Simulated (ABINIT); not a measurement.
## Several settings converged on the (110) slab of BP (cut from a parent of space group no. 216; 8 atoms in the cell)

```
CELL_PARAMETERS angstrom
      4.56270     0.00000     0.00000
      0.00000     3.22632     0.00000
      0.00000     0.00000    18.83939
ATOMIC_POSITIONS crystal
  B  0.00000 0.75000 0.45719
  B  0.50000 0.25000 0.37156
  B  0.00000 0.75000 0.62844
  B  0.50000 0.25000 0.54281
  P  0.25000 0.75000 0.37156
  P  0.75000 0.25000 0.45719
  P  0.25000 0.75000 0.54281
  P  0.75000 0.25000 0.62844
```

Base method: PBE, norm-conserving pseudopotentials (PseudoDojo nc-sr-05 PBE standard) (plane waves; ABINIT).

Base settings: pseudos = [B.upf, P.upf]; ecut = 38 Ha; occopt = 3; tsmear = 0.00183747 Ha; ngkpt = 3 3 1; nshiftk = 1; shiftk = 0 0 0; potentials = PseudoDojo nc-sr-05 PBE standard; nband = 22; kptopt = 1.

The count of work is k-points × plane waves × bands × iterations; it is no time. 

**The vacuum**

The mesh stays at the base's, so the ladder's end is converged at best in this setting alone.

Only quantities that move along the ladder and can be compared are tabulated.

| vacuum between outermost atoms (Å) | free energy less the last step's (meV/atom) | largest difference of a force vector from the last step's (eV/Å) | count of work / last |
|---|---|---|---|
| 3.0 | -25.76 | 1.496 | 0.073 |
| 4.0 | 8.34 | 0.300 | 0.090 |
| 5.0 | 1.39 | 0.087 | 0.12 |
| 6.0 | -0.23 | 0.027 | 0.14 |
| 7.0 | -0.21 | 0.008 | 0.18 |
| 10.0 | -0.01 | 0.000 | 0.29 |
| 14.0 | 0.00 | 0.000 | 0.40 |
| 30.0 | 0.00 | 0.000 | 1.0 |

Smallest vacuum between outermost atoms (Å) that holds the free energy within 1 meV/atom of the last step, with all finer ones: 6.0, at 0.14 of the last step's count of work; the step before is off by 1.4 meV/atom.

Smallest vacuum between outermost atoms (Å) that holds the forces within 0.005 eV/Å of the last step, with all finer ones: 10.0, at 0.29 of the last step's count of work; the step before is off by 0.008 eV/Å.

**The k-point mesh**

Only quantities that move along the ladder and can be compared are tabulated.

```tsv
ngkpt	free energy less the last step's (meV/atom)	largest difference of a force vector from the last step's (eV/Å)	count of work / last
2 2 1	231.24	0.333	0.100
3 3 1	51.93	0.254	0.16
3 4 1	15.94	0.055	0.27
4 5 1	4.11	0.083	0.35
5 6 1	1.43	0.038	0.60
6 9 1	0.00	0.000	1.0
```

Coarsest ngkpt that holds the free energy within 5 meV/atom of the last step, with all finer ones: 4 5 1, at 0.35 of the last step's count of work; the step before is off by 16 meV/atom.

Coarsest ngkpt that holds the forces within 0.02 eV/Å: not settled: the last two steps still differ by 0.038 eV/Å, over half the tolerance, so the ladder does not show it.

**The plane-wave cutoff**

The mesh stays at the base's, so the ladder's end is converged at best in this setting alone.

Only quantities that move along the ladder and can be compared are tabulated.

```csv
ecut,free energy less the last step's (meV/atom),largest difference of a force vector from the last step's (eV/Å),count of work / last
19 Ha,71.20,0.045,0.12
23 Ha,28.06,0.017,0.14
27 Ha,10.06,0.007,0.17
38 Ha,0.31,0.000,0.26
46 Ha,0.14,0.000,0.54
57 Ha,0.00,0.000,1.0
```

Coarsest ecut that holds the free energy within 2 meV/atom of the last step, with all finer ones: 38 Ha, at 0.26 of the last step's count of work; the step before is off by 10 meV/atom.

Coarsest ecut that holds the forces within 0.005 eV/Å of the last step, with all finer ones: 38 Ha, at 0.26 of the last step's count of work; the step before is off by 0.007 eV/Å.

On the base run: the starting cell has typed, rounded lattice constants, without a prior relaxation at this level. The slab is cut from that crystal, and its faces are unrelaxed. Its lattice was rescaled by up to half a per cent. Spin polarisation is off, though cut faces can carry moments; the slab shows no gap. In the base run, forces exceed 1 eV/Å. Without a gap this mesh is coarse (it stands for a supercell whose shortest in-plane vector is 10 Å).

Left out of this page: 1 run of the series outside the window shown, repeating another row's setting, or not comparable.
